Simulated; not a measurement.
## Pressure series in Mg3Sb2

Take Mg3Sb2 (space group P-3m1, No. 164; a = 4.5959 Å, c = 7.2716 Å) as the base.

Cell and atoms are relaxed at each pressure.

Method: PBE/PAW, without spin-orbit coupling.

Notes on the quantities. enthalpy: H = E + PV relative to the base's energy.

```tsv
change	density	band gap	smallest direct gap	enthalpy
base	3.95 g/cm³	0.15 eV	1.02 eV	–
pressure −2 GPa	3.74 g/cm³	0.12 eV	0.78 eV	-0.34 eV/atom
pressure −1 GPa	3.85 g/cm³	0.14 eV	0.90 eV	-0.17 eV/atom
pressure 0.3 GPa	3.98 g/cm³	0.15 eV	1.05 eV	+0.05 eV/atom
pressure 0.7 GPa	4.01 g/cm³	0.16 eV	1.09 eV	+0.12 eV/atom
pressure 1.5 GPa	4.08 g/cm³	0.17 eV	1.17 eV	+0.24 eV/atom
pressure 3 GPa	4.21 g/cm³	0.18 eV	1.25 eV	+0.48 eV/atom
pressure 5 GPa	4.35 g/cm³	0.13 eV	1.28 eV	+0.79 eV/atom
pressure 7.5 GPa	4.52 g/cm³	0.05 eV	1.28 eV	+1.16 eV/atom
pressure 10 GPa	4.67 g/cm³	zero	–	+1.51 eV/atom
```

With Sb present, leaving out spin-orbit coupling can change the band edges. Load acts through the strain it causes; cell and atoms are relaxed under it. Whether these cells are dynamically stable was not tested. Competing high-pressure phases were not computed. The final runs are not spin-polarised. The zero or small gap of Mg3Sb2 can change with the level of theory.
